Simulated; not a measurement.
# Energy of hypothetical anatase-type TiS2 (space group No. 141) less that of 1T (CdI2-type) TiS2, by level of theory

No measured value is used here.

| level (code) | value (meV/atom) |
|---|---|
| PBE | 162 |
| PBEsol | 160 |
| PBE-D3(BJ) | 166 |

Each level is taken at its own relaxed cell. The program's density-functional and Hartree–Fock values are scalar-relativistic unless marked +SOC, with PAW data made under PBE.

The program is a quantum-chemistry and plane-wave code.
